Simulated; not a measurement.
We look at the surface energy of the W(100) slab, the mean of its two faces. Reaction: 10 W (bcc) → cell A.

Cell A: a slab of W (bcc, Im-3m) cut along (100), 10 atoms, square cell of 3.18 Å (10.1 Å²), symmetry P4/nmm, 14.0 Å thick under 16 Å of vacuum, in-plane vectors held at the crystal's; planes from bottom to top: W × 10; all atoms within 0.5 Å of the crystal's sites; the surface is held at 1×1, too small a cell for the c(2×2) reconstruction that clean W(100) takes when cold; spin state with PBE: run without spin, k-point mesh 15×15×1.
```
CELL_PARAMETERS angstrom
      3.18370     0.00000     0.00000
      0.00000     3.18370     0.00000
      0.00000     0.00000    30.32667
ATOMIC_POSITIONS crystal
  W  0.00000 0.00000 0.31550
  W  0.50000 0.50000 0.26912
  W  0.00000 0.00000 0.42126
  W  0.50000 0.50000 0.36936
  W  0.00000 0.00000 0.52603
  W  0.50000 0.50000 0.47397
  W  0.00000 0.00000 0.63064
  W  0.50000 0.50000 0.57874
  W  0.00000 0.00000 0.73088
  W  0.50000 0.50000 0.68450
```

Reference: W (bcc, Im-3m), 1 atom in the cell, a perfect crystal on lattice vectors that match the other cells'; spin state with PBE: run without spin, k-point mesh 15×15×29 on the run's own vectors.

Plane-wave PAW calculations with the program, its default PAW set, cutoff 500 eV. The structures are at rest with PBE, within the held lattices; other levels are single points on them. Neutral cells; Fermi-Dirac smearing of at most 0.10 eV in the solids, energies taken to zero width. The lattices are those relaxed with PBE, so at other levels the solids can be strained. A dispersion term (D3(BJ), or D4 for r2SCAN) was computed beside these levels and is taken off wherever the name lacks it. Static lattices, no vibrational contributions. The structures are the rest points that the relaxations reached, not proven lowest. Spin-orbit coupling is left out. Values are for these cell sizes.

Problem. What value does r2SCAN give?

Solution. 4.39 J/m², for 10 W (bcc) → cell A.
